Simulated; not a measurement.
Input:

```yaml
crystal:
  lattice:
    - [0.00000, 2.74075, 2.75445]
    - [2.74075, 0.00000, 2.75445]
    - [2.74075, 2.74075, 0.00000]
  atoms:
    - { symbol: Cd, position: [0.00000, 0.00000, 0.00000] }
    - { symbol: F, position: [0.25000, 0.25000, 0.25000] }
    - { symbol: F, position: [0.75000, 0.75000, 0.75000] }
```

No spin polarisation.

The values are results of PBE, no SOC, not measurements. Γ-centred 10×10×10 mesh, Fermi–Dirac width 0.05 eV.

Q: Predict the stress and smallest direct gap.

A: The stress (xx, yy, zz, yz, xz, xy; compression positive) is (-0.29, -0.29, -0.81, 0.00, 0.00, 0.00) GPa and the smallest direct gap is 3.45 eV.

The cells carry an imposed strain or load. No phonon test of stability was made. The cell was made from CdF2 in the fluorite structure (space group Fm-3m, No. 225) by this change: uniaxial strain ε_zz = +0.50 %.
